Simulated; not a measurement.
We consider GaSe (P-6m2, No. 187), described by PBEsol (plane waves, PAW).

Numerical settings: plane-wave cutoff 500 eV, 12×12×4 k mesh (along the axes of the cell as run), gaussian smearing 0.02 eV, scalar-relativistic PAW data made under PBE.

Cell (relaxed at this level):

Space group P-6m2 (No. 187); a = b = 3.747 Å, c = 16.342 Å, α = β = 90.00°, γ = 120.00°

```
atom  site  symmetry       x       y       z
----  ----  --------  ------  ------  ------
Ga      2g       3m.  0.0000  0.0000  0.0744
Ga      2i       3m.  0.6667  0.3333  0.4256
Se      2i       3m.  0.6667  0.3333  0.1461
Se      2h       3m.  0.3333  0.6667  0.3539
```

**Question.** What does this level give for the band gap?

**Answer.** 
- band gap: 1.03 eV (on the SCF k mesh)

Note: the cell has widely spaced layers and the level no dispersion term, so their spacing and the moduli can rest on weak binding.

Spin–orbit coupling is not included.

Computed values are for the static lattice.

Cost on a shared machine: about 14 core-minutes (a rough figure).

The program is a code for electronic structure.
